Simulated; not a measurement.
**How far PBE-D3(BJ) and PBEsol-D3(BJ) part for hypothetical P6_3/mmc HgI2, I → Pb**

Start from HgI₂ in the 2H-MoS2 type structure (space group P6_3/mmc, No. 194; a = 4.1662 Å, c = 14.1827 Å; a hypothetical phase, not in the database extracts checked).

(Cell as relaxed with PBE-D3(BJ).)

Levels (PAW, earlier PAW set): PBE-D3(BJ) (420 eV, no SOC); PBEsol-D3(BJ) (420 eV, no spin-orbit coupling).

Each level relaxes its own structure.

| base | PBE-D3(BJ) | PBEsol-D3(BJ) |
|---|---|---|
| volume per atom | 35.53 Å³ | 32.44 Å³ |
| lattice parameter a | 7.873 bohr | 7.693 bohr |
| band gap | 0.34 eV | zero |

One thing is altered: full substitution I → Pb, then cell and atoms are relaxed.

```tsv
quantity	PBE-D3(BJ)	PBEsol-D3(BJ)
lattice parameter a	6.639 bohr	[?]
c/a ratio	4.568	[?]
```

Q: Predict the PBEsol-D3(BJ) column.

A: 
- lattice parameter a, PBEsol-D3(BJ): 6.474 bohr
- c/a ratio, PBEsol-D3(BJ): 4.564

PBE-D3(BJ)'s lattice parameter a lies 0.1656 bohr above PBEsol-D3(BJ)'s (2.6 %); PBE-D3(BJ)'s c/a ratio lies 0.004 above PBEsol-D3(BJ)'s. Neither level is exact; PBEsol-D3(BJ) is the comparison here, not a measurement.

With Hg and I present, leaving out spin-orbit coupling can change the band edges. Whether these cells are dynamically stable was not tested. As relaxed here, HgPb2 is a hypothetical phase, not in the database extracts checked. The final runs are not spin-polarised. HgPb2 changed shape or symmetry markedly on relaxing and may have left the parent's structure type. A zero or small gap of HgI2 can be the functional's error rather than a property of the material.
